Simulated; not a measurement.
Input and output of a self-consistent single point for LaO₂ (Pm, 6 atoms in the cell) (unnamed code).

Level of theory: PBEsol, default PAW files made with PBE (plane waves; the unnamed code), without spin polarisation. The cell comes out metallic, with holes in the O 2p bands, so a magnetic state may lie lower; none was tried.

```
CELL_PARAMETERS angstrom
      4.32003     0.00000     0.00000
      0.00000     3.94590     0.00000
     -1.10215     0.00000     6.28707
ATOMIC_POSITIONS crystal
  La 0.80673 0.75000 0.20741
  La 0.19530 0.25000 0.80054
  O  0.17309 0.75000 0.54551
  O  0.82691 0.25000 0.45449
  O  0.25542 0.75000 0.03086
  O  0.74458 0.25000 0.96914
```

Reference input (self-consistent single point, DFT, PBEsol, plane waves, default PAW files made with PBE): basis.ecutwfc = 420 eV; kpoints.mp_grid.grid = 7 7 4; hamiltonian.xc = pbesol; hamiltonian.pseudopotentials = {kind: paw} (the program's default PAW files); scf.occupations.method = gaussian; scf.occupations.width = 0.1 eV. This run's input differs from it in these lines:

Unnamed-code input:
```diff
@@ -16,3 +16,3 @@
 kpoints:
-  mp_grid: { grid: [7, 7, 4] }
+  mp_grid: { grid: [12, 12, 7] }
 hamiltonian:
@@ -21,3 +21,3 @@
 scf:
-  occupations: { method: gaussian, width: 0.1 }
+  occupations: { method: cold, width: 0.01 }
 output:
```

Log, with long lists cut:

```
SCF iter   1: F=—  HF=-14570.957303 eV  |F-HF|=—  |Δ(HF+E_count)|=         —  Δρ=2.16e-2  dr2=6.31e-1  ethr=1.77e-3  ⟨swp⟩=6.8  Hψ=40839  notcnv=0  defer=3
all-band conjugate gradients solve this SCF's bands
preconditioner: auto → LDOS
SCF iter   2: F=—  HF=-14570.887676 eV  |F-HF|=—  |Δ(HF+E_count)|=   6.96e-2  S|Δr|=    0.00e0  Δρ=1.27e-2  dr2=9.41e-2  ethr=1.37e-3  ⟨swp⟩=3.2  Hψ=17006  notcnv=0  defer=262
   [... lines left out ...]
SCF iter  10: F=—  HF=-14570.879523 eV  |F-HF|=—  |Δ(HF+E_count)|=   2.14e-6  S|Δr|=    0.00e0  Δρ=6.96e-5  dr2=7.53e-6  ethr=7.55e-8  ⟨swp⟩=1.0  Hψ=8332  notcnv=0  defer=397
SCF iter  11: F=—  HF=-14570.879522 eV  |F-HF|=—  |Δ(HF+E_count)|=   5.69e-7  S|Δr|=    0.00e0  Δρ=2.23e-5  dr2=7.00e-7  ethr=1.64e-8  ⟨swp⟩=2.0  Hψ=13610  notcnv=0  defer=397
SCF iter  12: F=-14570.879522 eV  HF=-14570.879522 eV  |F-HF|=7.82e-8  |Δ(HF+E_count)|=   5.39e-8  S|Δr|=    0.00e0  Δρ=7.75e-6  dr2=9.43e-8  ethr=2.17e-10  ⟨swp⟩=14.1  Hψ=42649  notcnv=0
SCF 1 converged in 12 iterations: F = -14570.879522 eV  dr2 = 9.43e-8
Stability not checked (fill_not_monotonic)
Free energy (F): -14570.879522 eV
Internal energy: -14570.879436 eV  (E = F + TS)
E sigma→0 (E₀):  -14570.879493 eV
Entropy (-TS):   -0.000086 eV (-0.014 meV/atom)
Fermi energy:    6.337345 eV
--- Forces (eV/Å), atoms counted from 1 ---
  atom   1  La     0.03692379     0.00000000     0.12153137
  atom   2  La    -0.04581472     0.00000000    -0.43157934
  atom   3  O     -0.35263090     0.00000000    -0.11495945
  atom   4  O      0.39401315     0.00000000     0.20554313
  atom   5  O     -0.08549983     0.00000000     0.10183029
  atom   6  O      0.05292275     0.00000000     0.11760061
--- Stress (GPa, compression-positive) ---
       -5.146950       0.000000      -0.667174
        0.000000      -4.508792       0.000000
       -0.667172       0.000000      -6.285521
  P = ⅓ Tr σ = -5.3138 GPa (-53.138 kbar)
  The stress holds the Pulay correction. Without it, at fixed plane waves, as pw.x and ABINIT print it: P = -5.7860 GPa
```

The run converged in 12 iterations. Against the reference run the free energy rises by 4.5 meV/atom, nearly all of it from the narrower smearing: the energy extrapolated to zero width only goes from -14570.8810 to -14570.8795 eV. The pressure moves little (-5.29 to -5.31 GPa). The largest force goes from 0.453 to 0.444 eV/Å, but now sits on an O atom instead of a La atom, so single forces shift more than this suggests.

The starting cell comes from a database of computed structures (which also holds hypothetical and non-ambient phases and stackings), without a prior relaxation at this level. Its lattice was rescaled by up to half a per cent. One atom was moved a little off its site on purpose. With a pressure of about -5 GPa the cell is away from its equilibrium volume at this level. The unnamed code's pressure includes its estimate of the finite-basis (Pulay) stress.

Cost on one core of a shared machine: roughly 2 min.
